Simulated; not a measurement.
**Element substitutions in C**

Start from C in the diamond structure (space group Fd-3m, No. 227; a = 3.572 Å).

Each row replaces one element on all its sites; cell and atoms are relaxed.

Level of theory: PBE (PAW; 420 eV plane waves; without spin-orbit coupling), earlier PAW set.

Candidates:
(a) C → Ge
(b) C → H
(c) C → Sn

Base values:

```
Item               Value
---------------  -------
Volume per atom  5.70 Å³
```

Problem. Order them by volume per atom, highest first.

Solution. (c) C → Sn (36.85 Å³), (a) C → Ge (23.92 Å³), (b) C → H (3.41 Å³)

No phonon test of stability was made. As relaxed here, H is a hypothetical phase, not in the database extracts checked.
